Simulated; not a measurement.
Reference: GaN (F-43m), PBE with spin-orbit coupling, rigid bands (plane waves, PAW); axes and stresses refer to this cell.

```xyz
2
Lattice="0.0000 2.2491 2.2491 2.2491 0.0000 2.2491 2.2491 2.2491 0.0000" Properties=species:S:1:pos:R:3 pbc="T T T"
Ga     0.0000     0.0000     0.0000
N      1.1245     1.1245     1.1245
```

The Seebeck coefficient, p-type 1e19 cm⁻³ is 437 μV/K and the Seebeck coefficient, n-type 1e19 cm⁻³ is -100 μV/K. The hole conductivity mass is 0.98 mₑ.

After one change the values are Seebeck coefficient, p-type 1e19 cm⁻³ 232 μV/K; Seebeck coefficient, n-type 1e19 cm⁻³ -81 μV/K; hole conductivity mass 0.39 mₑ. Name the change that produced these shifts.
A) biaxial stress in (001) of 4 GPa (compression positive)
B) uniaxial stress along [111] of -12 GPa (compression positive)
C) biaxial stress in (001) of -16 GPa (compression positive)

C, biaxial stress in (001) of -16 GPa (compression positive)

Masses are for dilute carriers at 300 K, harmonic means over directions unless an axis is named. Seebeck coefficients are for the stated density at 300 K, with one relaxation time for all states and whether or not that doping can be reached. Stresses and pressures are the targets of the relaxation.  The structure type is held under load, also where the real crystal would transform.

GaN (F-43m) is not the form stable at room temperature and pressure; it is a metastable, high-pressure, high- or low-temperature or hypothetical form.
